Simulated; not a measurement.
```xyz
30
Lattice="4.2461 0.0000 0.0000 -2.1230 3.6772 0.0000 0.0000 0.0000 51.7538" Properties=species:S:1:pos:R:3 pbc="T T T"
Mg     0.0000     0.0000    -0.0005
Se     0.0000     0.0000     2.5937
Mg     0.0000     4.9029     3.4384
Se     0.0000     4.9029     6.0382
Mg     0.0000     2.4515     6.8951
Se     0.0000     2.4515     9.4942
Mg     0.0000     0.0000    10.3531
Se     0.0000     0.0000    12.9474
Mg     0.0000     2.4515    13.7919
Se     0.0000     2.4515    16.3917
Mg     0.0000     4.9029    17.2508
Se     0.0000     4.9029    19.8450
Mg     0.0000     2.4515    20.6897
Se     0.0000     2.4515    23.2895
Mg     0.0000     0.0000    24.1464
Se     0.0000     0.0000    26.7455
Mg     0.0000     4.9029    27.6044
Se     0.0000     4.9029    30.1986
Mg     0.0000     0.0000    31.0432
Se     0.0000     0.0000    33.6430
Mg     0.0000     2.4515    34.5020
Se     0.0000     2.4515    37.0962
Mg     0.0000     0.0000    37.9409
Se     0.0000     0.0000    40.5407
Mg     0.0000     4.9029    41.3976
Se     0.0000     4.9029    43.9968
Mg     0.0000     2.4515    44.8557
Se     0.0000     2.4515    47.4499
Mg     0.0000     4.9029    48.2945
Se     0.0000     4.9029    50.8942
```

All values below come from PBE (plane waves to 420 eV, PAW). Spin–orbit coupling is left out; PBE gaps are too small against experiment. Its k-point mesh 9×9×1, Fermi–Dirac width 0.01 eV.

### Question
Which polytype is this, and how does it compare with the cubic zincblende form (3C)?

### Answer
MgSe 15R (hcchc), stacking ACBABCBACABACBC, hexagonality 40 %, space group R3m (a stacking that need not occur in nature); -2.0 meV/atom against zincblende 3C (not the rocksalt form that bulk MgSe usually takes), layer spacing over a = 0.8126 (ideal 0.8165).
